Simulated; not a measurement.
PtAs2, response to strain

The parent structure is PtAs$_{2}$ (space group Pa-3, No. 205; a = 6.058 Å). Axes: x, y, z lie along the cube axes.

Strains are applied to the cell and any free atomic positions relax; under biaxial strain the out-of-plane vector relaxes too.

Levels (PAW): PBE (420 eV, spin-orbit coupling left out); PBEsol (420 eV, spin-orbit coupling left out).

The base cell above is that of PBE; each level relaxes its own structures.

Notes on the quantities. energy relative to the base: free energy F.

| case | energy relative to the base, PBE | energy relative to the base, PBEsol |
|---|---|---|
| biaxial strain −1.14 %, plane normal [111], relaxed out of plane | +3.8 meV/atom | +4.1 meV/atom |
| biaxial strain +1.46 %, plane normal [111], relaxed out of plane | +5.6 meV/atom | +6.1 meV/atom |
| uniaxial strain ε_yy = −5.27 % | +52 meV/atom | +56 meV/atom |
| uniaxial strain ε_zz = −0.14 % | 0.0 meV/atom | 0.0 meV/atom |

The two levels differ by at most about 3.7 meV/atom. They put the cases in the same order.

A case with no gap was solved on a k-mesh chosen for an insulator, which is coarse for it. No phonon test of stability was made. All final runs are without spin polarisation.
